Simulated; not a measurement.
The band gap in a series of twinned cells of cubic BN (not wurtzite): the ABC stacking of the B–N layers along c reverses at two twin planes per cell, which lie farther apart from A to C.

Cell A: BN (P6₃mc), 12 atoms in the cell; this is a cell whose start was taken from, or built on, an entry of a structure database, and that this text hasn't matched to a measured one, k-point mesh 18×18×4 on the run's own vectors.
```yaml
crystal:
  lattice:
    - [2.55965, 0.00000, 0.00000]
    - [-1.27983, 2.21673, 0.00000]
    - [0.00000, 0.00000, 12.59227]
  atoms:
    - { symbol: B, position: [0.00000, 0.00000, 0.99972] }
    - { symbol: N, position: [0.00000, 0.00000, 0.12538] }
    - { symbol: B, position: [0.33333, 0.66667, 0.16710] }
    - { symbol: N, position: [0.33333, 0.66667, 0.29171] }
    - { symbol: B, position: [0.66667, 0.33333, 0.33322] }
    - { symbol: N, position: [0.66667, 0.33333, 0.45788] }
    - { symbol: B, position: [0.00000, 0.00000, 0.49972] }
    - { symbol: N, position: [0.00000, 0.00000, 0.62538] }
    - { symbol: B, position: [0.66667, 0.33333, 0.66710] }
    - { symbol: N, position: [0.66667, 0.33333, 0.79171] }
    - { symbol: B, position: [0.33333, 0.66667, 0.83322] }
    - { symbol: N, position: [0.33333, 0.66667, 0.95788] }
```

Cell B: BN (P6₃mc), 24 atoms in the cell; this is a cell whose start was taken from, or built on, an entry of a structure database, and that this text hasn't matched to a measured one, k-point mesh 15×15×2 on the run's own vectors.
```yaml
crystal:
  lattice:
    - [2.56115, 0.00000, 0.00000]
    - [-1.28057, 2.21802, 0.00000]
    - [0.00000, 0.00000, 25.14652]
  atoms:
    - { symbol: B, position: [0.00000, 0.00000, 0.99983] }
    - { symbol: N, position: [0.00000, 0.00000, 0.06274] }
    - { symbol: B, position: [0.33333, 0.66667, 0.08364] }
    - { symbol: N, position: [0.33333, 0.66667, 0.14601] }
    - { symbol: B, position: [0.66667, 0.33333, 0.16682] }
    - { symbol: N, position: [0.66667, 0.33333, 0.22924] }
    - { symbol: B, position: [0.00000, 0.00000, 0.25003] }
    - { symbol: N, position: [0.00000, 0.00000, 0.31245] }
    - { symbol: B, position: [0.33333, 0.66667, 0.33325] }
    - { symbol: N, position: [0.33333, 0.66667, 0.39567] }
    - { symbol: B, position: [0.66667, 0.33333, 0.41646] }
    - { symbol: N, position: [0.66667, 0.33333, 0.47887] }
    - { symbol: B, position: [0.00000, 0.00000, 0.49983] }
    - { symbol: N, position: [0.00000, 0.00000, 0.56274] }
    - { symbol: B, position: [0.66667, 0.33333, 0.58364] }
    - { symbol: N, position: [0.66667, 0.33333, 0.64601] }
    - { symbol: B, position: [0.33333, 0.66667, 0.66682] }
    - { symbol: N, position: [0.33333, 0.66667, 0.72924] }
    - { symbol: B, position: [0.00000, 0.00000, 0.75003] }
    - { symbol: N, position: [0.00000, 0.00000, 0.81245] }
    - { symbol: B, position: [0.66667, 0.33333, 0.83325] }
    - { symbol: N, position: [0.66667, 0.33333, 0.89567] }
    - { symbol: B, position: [0.33333, 0.66667, 0.91646] }
    - { symbol: N, position: [0.33333, 0.66667, 0.97887] }
```

Cell C: BN (P6₃mc), 48 atoms in the cell; this is a cell whose start was taken from, or built on, an entry of a structure database, and that this text hasn't matched to a measured one, k-point mesh 15×15×1 on the run's own vectors.
```
CELL_PARAMETERS angstrom
      2.56190     0.00000     0.00000
     -1.28095     2.21867     0.00000
      0.00000     0.00000    50.25495
ATOMIC_POSITIONS crystal
  B  0.00000 0.00000 0.99990
  N  0.00000 0.00000 0.03138
  B  0.33333 0.66667 0.04184
  N  0.33333 0.66667 0.07305
  B  0.66667 0.33333 0.08346
  N  0.66667 0.33333 0.11469
  B  0.00000 0.00000 0.12510
  N  0.00000 0.00000 0.15633
  B  0.33333 0.66667 0.16673
  N  0.33333 0.66667 0.19796
  B  0.66667 0.33333 0.20837
  N  0.66667 0.33333 0.23960
  B  0.00000 0.00000 0.25001
  N  0.00000 0.00000 0.28124
  B  0.33333 0.66667 0.29165
  N  0.33333 0.66667 0.32287
  B  0.66667 0.33333 0.33328
  N  0.66667 0.33333 0.36451
  B  0.00000 0.00000 0.37492
  N  0.00000 0.00000 0.40615
  B  0.33333 0.66667 0.41656
  N  0.33333 0.66667 0.44779
  B  0.66667 0.33333 0.45819
  N  0.66667 0.33333 0.48941
  B  0.00000 0.00000 0.49990
  N  0.00000 0.00000 0.53138
  B  0.66667 0.33333 0.54184
  N  0.66667 0.33333 0.57305
  B  0.33333 0.66667 0.58346
  N  0.33333 0.66667 0.61469
  B  0.00000 0.00000 0.62510
  N  0.00000 0.00000 0.65633
  B  0.66667 0.33333 0.66673
  N  0.66667 0.33333 0.69796
  B  0.33333 0.66667 0.70837
  N  0.33333 0.66667 0.73960
  B  0.00000 0.00000 0.75001
  N  0.00000 0.00000 0.78124
  B  0.66667 0.33333 0.79165
  N  0.66667 0.33333 0.82287
  B  0.33333 0.66667 0.83328
  N  0.33333 0.66667 0.86451
  B  0.00000 0.00000 0.87492
  N  0.00000 0.00000 0.90615
  B  0.66667 0.33333 0.91656
  N  0.66667 0.33333 0.94779
  B  0.33333 0.66667 0.95819
  N  0.33333 0.66667 0.98941
```

All numbers come from an electronic-structure code, plane waves with PAW, its PAW set soft_1, cutoff 420 eV, 500 eV for r2SCAN. The structures are at rest with PBE; other levels are single points on them. Neutral cells; Fermi-Dirac smearing of at most 0.05 eV in the solids, energies taken to zero width. The lattices are those relaxed with PBE, so at other levels the solids can be strained, which adds to the spread. Larger cells are relaxed from a start prepared with the learned potential CHGNet, on a coarser mesh till forces fall under 0.03 eV/Å, which some starts already meet. The structures are the rest points that the relaxations reached, not proven lowest. A dispersion term ran beside these levels; it doesn't touch the electrons. Gaps are highest filled to lowest empty Kohn-Sham level on the run's k-point mesh, states of defects and surfaces included; edges off the mesh make the true gap smaller, and as A's in-plane mesh differs from that of B and C, part of the gap differences can come from the mesh; under 0.08 eV counts as none; a gap is called direct where the least direct separation is within 0.02 eV of it.

Task: Predict the band gap (eV) of each cell with r2SCAN.

Result: 
```json
[
 {"system": "A", "r2SCAN": "5.72 (indirect)"},
 {"system": "B", "r2SCAN": "5.30"},
 {"system": "C", "r2SCAN": "5.11"}
]
```

With r2SCAN the value is lowest for C and highest for A.

Task: How do the other levels compare?

Result: 
```json
[
 {"system": "A", "PBE": "5.19 (indirect)"},
 {"system": "B", "PBE": "4.77"},
 {"system": "C", "PBE": "4.59"}
]
```

With PBE the value is lowest for C and highest for A.
